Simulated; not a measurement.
```
Ga16N15P
1.0
    6.52252     0.00000     0.00000
   -3.26126     5.64867     0.00000
    0.00000     0.00000    10.63772
Ga P N
16 1 15
Direct
  0.16667   0.33333   0.97234
  0.16667   0.33333   0.49899
  0.16905   0.83452   0.99980
  0.16325   0.83163   0.50366
  0.66548   0.33095   0.99980
  0.66837   0.33675   0.50366
  0.66548   0.83452   0.99980
  0.66837   0.83163   0.50366
  0.34705   0.15295   0.25937
  0.33519   0.16481   0.74570
  0.34705   0.69410   0.25937
  0.33519   0.67038   0.74570
  0.80590   0.15295   0.25937
  0.82962   0.16481   0.74570
  0.83333   0.66667   0.24969
  0.83333   0.66667   0.75331
  0.16667   0.33333   0.18256
  0.16667   0.33333   0.68754
  0.16778   0.83389   0.18890
  0.16299   0.83150   0.68845
  0.66611   0.33222   0.18890
  0.66850   0.33701   0.68845
  0.66611   0.83389   0.18890
  0.66850   0.83150   0.68845
  0.33607   0.16393   0.44493
  0.33688   0.16312   0.93065
  0.33607   0.67215   0.44493
  0.33688   0.67376   0.93065
  0.82785   0.16393   0.44493
  0.82624   0.16312   0.93065
  0.83333   0.66667   0.43800
  0.83333   0.66667   0.94121
```

The mixing enthalpy is taken against the end members in the wurtzite type (which need not be the stable form of GaP), relaxed in the same cell and mesh.

The numbers are results of PBE (plane waves to 420 eV, PAW), not measurements. No spin–orbit coupling; PBE gaps are too small against experiment. Its k-point mesh 4×4×2, Fermi–Dirac width 0.01 eV.

Give the composition and order of this alloy cell, and its volume, bond lengths, mixing enthalpy and gap.

A 32-atom cell of Ga(N,P) started in the wurtzite structure, site fractions N 0.938, P 0.062, short-range order -0.07 in the first shell of the mixed sites (0 is random, a negative value favours unlike neighbours), space group P3m1 at the end, an ordered arrangement that its symmetry holds.
The volume per atom is 12.25 Å³ and the Ga–N bonds is 1.984 Å on average, from 1.956 to 2.012 (60). The Ga–P bonds comes out as 2.206 Å on average, from 2.196 to 2.236 (4). The mixing enthalpy per site of the mixed sublattice is 130 meV. The departure of the mean lattice parameter from Vegard's line is under 0.15 %, inside the noise of the relaxations and the PBE gap over the mesh and listed points off it is 0.85 eV.
